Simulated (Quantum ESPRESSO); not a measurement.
## Refining one setting for Y3Mg (Imm2, 4 atoms in the cell)

```yaml
crystal:
  lattice:
    - [1.81139, 5.64715, 2.96611]
    - [-1.81139, 5.64715, 2.96611]
    - [-1.81139, -5.64715, 2.96611]
  atoms:
    - { symbol: Y, position: [0.65215, 0.50000, 0.15215] }
    - { symbol: Y, position: [0.00639, 0.25656, 0.74983] }
    - { symbol: Y, position: [0.00639, 0.74344, 0.26295] }
    - { symbol: Mg, position: [0.66839, 0.00000, 0.66839] }
```

Method: PBEsol, GBRV 1.5 ultrasoft (PBESOL) pseudopotentials (plane waves; Quantum ESPRESSO).

The starting cell comes from a database of computed structures (which also holds hypothetical and non-ambient phases and stackings), without a prior relaxation at this level.

Held fixed: occupations = smearing; smearing = gauss; degauss = 0.0036749 Ry; potentials = {Y: y_pbesol_v1.4.uspp.F.UPF, Mg: mg_pbesol_v1.4.uspp.F.UPF}; K_POINTS = automatic 6 6 6 0 0 0; conv_thr = 1e-11 Ry. Moved along with it: ecutrho.

ΔF is the free energy per atom less that of the last row (70 Ry).

```json
[
 {"ecutwfc": "16 Ry", "ΔF (meV/atom)": "6166.3", "pressure (GPa)": "-116.04", "largest force (eV/Å)": "0.154", "plane waves": "906", "iterations": "13"},
 {"ecutwfc": "20 Ry", "ΔF (meV/atom)": "1659.8", "pressure (GPa)": "-40.63", "largest force (eV/Å)": "0.107", "plane waves": "1252", "iterations": "13"},
 {"ecutwfc": "24 Ry", "ΔF (meV/atom)": "418.3", "pressure (GPa)": "-14.58", "largest force (eV/Å)": "0.094", "plane waves": "1641", "iterations": "13"},
 {"ecutwfc": "28 Ry", "ΔF (meV/atom)": "[?]", "pressure (GPa)": "-5.39", "largest force (eV/Å)": "0.093", "plane waves": "2073", "iterations": "12"},
 {"ecutwfc": "32 Ry", "ΔF (meV/atom)": "[?]", "pressure (GPa)": "-2.58", "largest force (eV/Å)": "0.094", "plane waves": "2524", "iterations": "12"},
 {"ecutwfc": "36 Ry", "ΔF (meV/atom)": "9.5", "pressure (GPa)": "-1.99", "largest force (eV/Å)": "0.095", "plane waves": "3036", "iterations": "12"},
 {"ecutwfc": "40 Ry", "ΔF (meV/atom)": "6.5", "pressure (GPa)": "-1.94", "largest force (eV/Å)": "0.094", "plane waves": "3521", "iterations": "12"},
 {"ecutwfc": "46 Ry", "ΔF (meV/atom)": "3.9", "pressure (GPa)": "-1.90", "largest force (eV/Å)": "0.094", "plane waves": "4340", "iterations": "13"},
 {"ecutwfc": "52 Ry", "ΔF (meV/atom)": "2.9", "pressure (GPa)": "-1.88", "largest force (eV/Å)": "0.094", "plane waves": "5214", "iterations": "12"},
 {"ecutwfc": "60 Ry", "ΔF (meV/atom)": "1.54", "pressure (GPa)": "-1.91", "largest force (eV/Å)": "0.094", "plane waves": "6468", "iterations": "12"},
 {"ecutwfc": "70 Ry", "ΔF (meV/atom)": "0.00", "pressure (GPa)": "-1.88", "largest force (eV/Å)": "0.094", "plane waves": "8140", "iterations": "12"}
]
```

### Question
What belongs in the gaps?

### Answer

- 28 Ry, ΔF (meV/atom): 92.0
- 32 Ry, ΔF (meV/atom): 21.4
